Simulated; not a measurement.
## Point-defect migration in RbBr (Fm-3m)

Some mobile defects of RbBr (Fm-3m). These are PBE, PAW (plane waves to 420 eV) values and carry that method's errors.

Barriers are those of the lowest checked hop between equivalent sites, from the lowest site run (climbing-image NEB, static, fixed cells, no finite-size terms; on the finer meshes named, energies are single points at the band's geometries). One hop need not carry long-range diffusion, and untried routes could be lower. Saddle orders were checked for a part of the study's bands only and are not shown. Vacancies start on their lattice site; split forms were not set up. Charge states are imposed.

```csv
Defect,Route,Hop (Å),Direction in the unit cell,Neighbours at the saddle,Cell
"interstitial Rb, charge +1",Rb moves farthest,3.49,"(0.00, 0.00, -0.50)","2 Br at 3.05; Rb at 3.34, Rb at 3.36 Å","64 sites, 2×2×2 shifted"
"Rb vacancy, charge -1",a nearby Rb jumps into the vacancy,4.74,"(0.00, -0.48, -0.48)",2 Br at 3.16 Å,"64 sites, 2×2×2 shifted"
"interstitial H, charge +1",H moves farthest,2.46,"(-0.25, 0.00, 0.25)",Br at 1.46 Å,"64 sites, 2×2×2 shifted"
"Br vacancy, charge +1",a nearby Br jumps into the vacancy,4.75,"(0.00, 0.48, 0.48)",2 Rb at 3.15 Å,"64 sites, 2×2×2 shifted"
"interstitial Li, charge +1",Li moves farthest,3.50,"(0.00, 0.00, -0.50)",2 Br at 2.31 Å,"64 sites, 2×2×2 shifted"
```

### Question
Order these hops by barrier, lowest first, with values.

### Answer
interstitial H, charge +1: 0.38 eV; interstitial Rb, charge +1: 0.48 eV; Rb vacancy, charge -1: 0.60 eV; Br vacancy, charge +1: 0.60 eV; interstitial Li, charge +1: 0.74 eV. Gaps under about 0.1 eV are within the calculation's error.
